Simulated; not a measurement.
GaSb (F-43m) under biaxial stress in (001) (compression positive): hole conductivity mass by r2SCAN with spin-orbit coupling, rigid bands (plane waves, PAW). The loads refer to the conventional cubic axes and make the crystal tetragonal (I-4m2). The unloaded primitive cell:

```cif
data_GaSb
_chemical_formula_sum 'Ga1 Sb1'
_space_group_name_H-M_alt 'P 1'
_space_group_IT_number 1
_cell_length_a 4.32163
_cell_length_b 4.32163
_cell_length_c 4.32163
_cell_angle_alpha 60.000
_cell_angle_beta 60.000
_cell_angle_gamma 60.000
loop_
_space_group_symop_operation_xyz
  'x, y, z'
loop_
_atom_site_label
_atom_site_type_symbol
_atom_site_fract_x
_atom_site_fract_y
_atom_site_fract_z
_atom_site_occupancy
Ga1 Ga 0.00000 0.00000 0.00000 1
Sb1 Sb 0.25000 0.25000 0.25000 1
```

| biaxial stress in (001) (compression positive) (GPa) | volume per atom (Å³) | hole conductivity mass (mₑ) |
|---|---|---|
| 0 | 28.54 | 0.287 |
| 0.9 | 28.21 | 0.228 |
| 1.8 | 27.90 | ? |
| 2.7 | 27.60 | 0.132 |

Q: Fit a straight line to ln(hole conductivity mass) against the load over the rows given, and predict the row at 1.8 GPa.

A: The means are x̄ = 1.200 GPa and ȳ = -1.5839; Σ(x − x̄)(y − ȳ) = -1.096 and Σ(x − x̄)² = 3.780, so the slope is -29.0 % per GPa, and the rows given lie within 1.8 % of the line. At 1.8 GPa the line gives 0.172 mₑ; the calculation gives 0.162 mₑ, 6.4 % from it, so the rows bend away from a straight line over this range; the k-mesh and smearing also change between 0.9 and 1.8 GPa, which may contribute.

Masses are for dilute carriers at 300 K, harmonic means over directions unless an axis is named. Stresses and pressures are the targets of the relaxation. The structure type is held at every load. The k-mesh is 12×12×12 with 0.05 eV Fermi-Dirac smearing at 0 and 0.9 GPa, and 8×8×8 with 0.02 eV at 1.8 and 2.7 GPa. Geometry: cell and atoms relaxed with PBEsol.
